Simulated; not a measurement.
A run: Li with a change (biaxial strain −1.50 %, plane normal [001], relaxed out of plane); Kohn–Sham DFT with the PBE functional, run with PAW and 420 eV plane waves, scalar-relativistic without spin-orbit coupling.

Input:

Input:
```yaml
crystal:
  lattice:
    - [3.3836483076, 0, 0]
    - [0, 3.3836483076, 0]
    - [1.6918241538, -1.6918241538, 1.7304698832]
  atoms:
    - { symbol: Li, position: [0, 0, 0] }
basis: { ecutwfc: 420, ecutrho_ratio: 4, xc_grid: 2, fft_grid_basis: typed }
kpoints: { mp_grid: { grid: [27, 27, 27] } }
hamiltonian:
  xc: pbe
  dispersion: none
  pseudopotentials: { kind: paw }
scf: { occupations: { method: fermi_dirac, width: 0.1 } }
relax: { f_tol: 0.005, max_steps: 50, cell: { stress_tol: 0.01, fix: [a, b, gamma] } }
output: { forces: true, stress: true }
checkpoint: { write: state.ck, write_every: 1000 }
```

Output (explanatory and most iteration lines left out):

```
Relaxation: its limit of steps is 50 (relax.max_steps)
Pseudopotential: Li, paw, valence charge 3
Crystal: 1 atoms, lattice volume = 19.812 Å³
Basis set: ecut = 420 eV, 377 PW (Γ), exchange–correlation on 48×48×40 points (8 copies of the dense FFT grid, shifted against one another)
Bands: 6, of which v1, the nominal top of the filled ones, is band 2 counted from 1 (1 counted from 0)
Symmetry: 16 space group operations
Space group: I4/mmm (ITA 139), of the structure as read, at distance tolerance 2.7e-5 Å
k-points: 1470 of 19683
Functional: x = pbe(κ = 0.804, μ = 0.2195149727645171), c = pbe(β = 0.06672455060314922)
SCF iter   1: F=—  HF=-204.693966 eV  |F-HF|=—  |Δ(HF+E_count)|=         —  Δρ=1.32e-4  dr2=2.51e-6  ethr=1.77e-3  ⟨swp⟩=4.1  Hψ=69189  notcnv=0
SCF iter   2: F=—  HF=-204.693962 eV  |F-HF|=—  |Δ(HF+E_count)|=   3.63e-6  Δρ=6.72e-5  dr2=6.68e-7  ethr=8.37e-8  ⟨swp⟩=2.0  Hψ=22890  notcnv=0
SCF 1 converged in 6 iterations: F = -204.693962 eV  dr2 = 4.04e-16
relax step   1: F+E_penalty+E_count = -204.69396207 eV  Δ(F+E_penalty+E_count) = +0.000e0 eV  max|allowed force component| = 0.000e0 eV/Å  Δτ_max = 0.0000 Å  P = +0.333 GPa  Ω = 19.812 Å³  fix = [a, b, gamma]  reactions: a +0.341, b +0.341 GPa  (6 SCF iters, dr2 threshold 1.00e-7 eV, accepted)
[... steps on the carried basis left out ...]
relax step   4: F+E_penalty+E_count = -204.69437910 eV  Δ(F+E_penalty+E_count) = -4.580e-7 eV  max|allowed force component| = 0.000e0 eV/Å  Δτ_max = 0.0000 Å  P = +0.022 GPa  Ω = 20.242 Å³  energy of the carried Pulay correction = -3.250e-6 eV  fix = [a, b, gamma]  reactions: a +0.033, b +0.033 GPa  (3 SCF iters, dr2 threshold 3.17e-10 eV, accepted)
Crystal: 1 atoms, lattice volume = 20.242 Å³
SCF iter   1: F=—  HF=-204.694373 eV  |F-HF|=—  |Δ(HF+E_count)|=         —  Δρ=8.47e-5  dr2=3.06e-8  ethr=1.15e-9  ⟨swp⟩=3.1  Hψ=95830  notcnv=0
SCF iter   2: F=—  HF=-204.694380 eV  |F-HF|=—  |Δ(HF+E_count)|=   6.58e-6  Δρ=4.24e-5  dr2=7.61e-9  ethr=1.02e-9  ⟨swp⟩=2.5  Hψ=11280  notcnv=0
SCF 5 converged in 4 iterations: F = -204.694382 eV  dr2 = 8.96e-14
SCF converged after 4 iterations
Free energy (F): -204.694382 eV
Internal energy: -204.678449 eV  (E = F + TS)
E sigma→0 (E₀):  -204.686415 eV
Entropy (-TS):   -0.015933 eV (-15.933 meV/atom)
Fermi energy:    1.031266 eV
--- Forces (eV/Å), atoms counted from 1 ---
  atom   1  Li    -0.00000000    -0.00000000    -0.00000000
--- Stress (GPa, compression-positive) ---
        0.032817      -0.000000      -0.000000
       -0.000000       0.032817      -0.000000
       -0.000000      -0.000000       0.000081
  P = ⅓ Tr σ = 0.0219 GPa (0.219 kbar)
--- Relaxed structure (4 steps of the walk, 4 accepted, 1 SCFs on fresh bases) ---
  cell:  # Å, volume = 20.2421 Å³
    - [3.3836483076, 0.0, 0.0]
    - [0.0, 3.3836483076, 0.0]
    - [1.6918241538, -1.6918241538, 1.7680082897201872]
  atoms:
    - { symbol: Li, position: [0.0, 0.0, 0.0] }
```

No phonon test of stability was made. The cell was made from Li in the bcc (W type) structure (space group Im-3m, No. 229) by this change: biaxial strain −1.50 %, plane normal [001], relaxed out of plane.
